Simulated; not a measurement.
The starting structures come from a database of crystals and need not be the phases stable at ambient conditions.

By LDA and PBEsol, the system below comes out a metal.

Input:

```xyz
8
Lattice="2.9907 0.0000 0.0000 0.0000 11.4614 0.0000 1.4954 0.0000 2.5901" Properties=species:S:1:pos:R:3 pbc="T T T"
Nb     2.9908     1.4080     1.7267
Nb     1.4954    10.0534     0.8634
Nb     1.4954     7.1387     0.8634
Nb     2.9908     4.3227     1.7267
N      0.0000     0.0000     0.0000
N      0.0000     5.7307     0.0000
N      2.9908     8.5960     1.7267
N      1.4954     2.8653     0.8634
```

Space group of this cell: P6_3/mmc. The cell is taken as given; by PBEsol its mean pressure is -14.0 GPa.

The current runs along the normal of the first two printed vectors, the (100) plane. All runs by the program, plane waves and PAW, without spin-orbit coupling; the base is PBEsol.

```csv
run,mean pressure (GPa),"G/A, both spins (10¹⁵ S/m²)"
base,-14.0,0.65
all lengths scaled by 0.98,4.7,?
all lengths scaled by 1.02,-27.9,0.62
lda in place of pbesol,-19.3,?
"lengths across the current scaled by 0.98, ions clamped",-1.7,0.76
"lengths across the current scaled by 1.02, ions clamped",-23.8,0.57
"lengths along the current scaled by 0.97, ions clamped",-5.5,0.59
"lengths along the current scaled by 1.03, ions clamped",-20.9,?
```

Some entries are withheld; supply them.


- all lengths scaled by 0.98, G/A, both spins (10¹⁵ S/m²): 0.69
- lda in place of pbesol, G/A, both spins (10¹⁵ S/m²): 0.66
- lengths along the current scaled by 1.03, ions clamped, G/A, both spins (10¹⁵ S/m²): 0.72
